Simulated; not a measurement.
ScAl3: response to strain

Take ScAl$_{3}$ in the Cu3Au type structure (space group Pm-3m, No. 221; a = 4.107 Å; relaxed with 0.1 eV smearing) as the base. Axes: x, y, z lie along the cube axes.

Strains are applied to the cell and any free atomic positions relax.

Calculations: PBE (PAW, no spin-orbit coupling).

Notes on the quantities. energy relative to the base: free energy F; pressure: mean of the normal stresses, compression positive.

| change | shortest interatomic distance | energy relative to the base | pressure |
|---|---|---|---|
| base | 5.487 bohr | 0 meV/atom | 0.0 GPa |
| tensor shear ε_xy = +0.33 % | 5.469 bohr | +0.2 meV/atom | 0.0 GPa |
| tensor shear ε_xy = +1.67 % | 5.396 bohr | +4.2 meV/atom | 0.1 GPa |
| tensor shear ε_xy = +1.33 % | 5.415 bohr | +2.7 meV/atom | 0.1 GPa |
| tensor shear ε_xy = +0.67 % | 5.451 bohr | +0.7 meV/atom | 0.0 GPa |
| tensor shear ε_xy = +1.00 % | 5.433 bohr | +1.5 meV/atom | 0.1 GPa |
| tensor shear ε_xy = +2.00 % | 5.378 bohr | +6.1 meV/atom | 0.2 GPa |

 

Stability against distortions was not tested. The final runs are not spin-polarised.
